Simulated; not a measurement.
Start of a relaxation of (SiC)12/(AlN)6 zinc blende (110) superlattice on SiC (AlN held in this type, which need not be the stable form):

```xyz
36
Lattice="3.0971 0.0000 0.0000 0.0000 4.3798 0.0000 0.0000 0.0000 27.9456" Properties=species:S:1:pos:R:3 pbc="T T T"
Si     0.0000     0.0000     0.0000
C      1.5485     1.0950     0.0000
Si     1.5485     2.1899     1.5485
C      0.0000     3.2848     1.5485
Si     0.0000     0.0000     3.0971
C      1.5485     1.0950     3.0971
Si     1.5485     2.1899     4.6456
C      0.0000     3.2848     4.6456
Si     0.0000     0.0000     6.1941
C      1.5485     1.0950     6.1941
Si     1.5485     2.1899     7.7426
C      0.0000     3.2848     7.7426
Si     0.0000     0.0000     9.2912
C      1.5485     1.0950     9.2912
Si     1.5485     2.1899    10.8397
C      0.0000     3.2848    10.8397
Si     0.0000     0.0000    12.3882
C      1.5485     1.0950    12.3882
Si     1.5485     2.1899    13.9368
C      0.0000     3.2848    13.9368
Si     0.0000     0.0000    15.4853
C      1.5485     1.0950    15.4853
Si     1.5485     2.1899    17.0338
C      0.0000     3.2848    17.0338
Al     0.0000     0.0000    18.5883
N      1.5485     1.0950    18.5883
Al     1.5485     2.1899    20.1489
N      0.0000     3.2848    20.1489
Al     0.0000     0.0000    21.7094
N      1.5485     1.0950    21.7094
Al     1.5485     2.1899    23.2700
N      0.0000     3.2848    23.2700
Al     0.0000     0.0000    24.8305
N      1.5485     1.0950    24.8305
Al     1.5485     2.1899    26.3911
N      0.0000     3.2848    26.3911
```

Level of theory: PBE (plane waves to 420 eV, PAW). No spin–orbit coupling. Its k-point mesh 8×6×1, Fermi–Dirac width 0.01 eV.

Held fixed: cell quantities a, b, angles; free forces relaxed under 0.02 eV/Å.

Q: What does it relax into, and how much energy is released?

A: The energy falls by 0.298 eV, and the end has space group Pmn2_1, which the start had and the run cannot lower.

```xyz
36
Lattice="3.0971 0.0000 0.0000 0.0000 4.3798 0.0000 0.0000 0.0000 27.9350" Properties=species:S:1:pos:R:3 pbc="T T T"
Si     0.0000    -0.0099     0.0116
C      1.5485     1.0362     0.0224
Si     1.5485     2.1342     1.5498
C      0.0000     3.2293     1.5294
Si     0.0000    -0.0522     3.0898
C      1.5485     1.0431     3.1004
Si     1.5485     2.1360     4.6449
C      0.0000     3.2313     4.6390
Si     0.0000    -0.0528     6.1894
C      1.5485     1.0420     6.1931
Si     1.5485     2.1368     7.7406
C      0.0000     3.2317     7.7380
Si     0.0000    -0.0531     9.2867
C      1.5485     1.0418     9.2893
Si     1.5485     2.1371    10.8379
C      0.0000     3.2319    10.8342
Si     0.0000    -0.0539    12.3824
C      1.5485     1.0414    12.3883
Si     1.5485     2.1377    13.9376
C      0.0000     3.2330    13.9269
Si     0.0000    -0.0557    15.4775
C      1.5485     1.0394    15.4979
Si     1.5485     2.1800    17.0157
C      0.0000     3.2261    17.0049
Al     0.0000     0.0600    18.5660
N      1.5485     1.2007    18.5563
Al     1.5485     2.2989    20.1335
N      0.0000     3.3952    20.1577
Al     0.0000     0.1071    21.7076
N      1.5485     1.2061    21.6911
Al     1.5485     2.2970    23.2547
N      0.0000     3.3960    23.2711
Al     0.0000     0.1090    24.8288
N      1.5485     1.2053    24.8046
Al     1.5485     2.2498    26.3962
N      0.0000     3.3906    26.4060
```
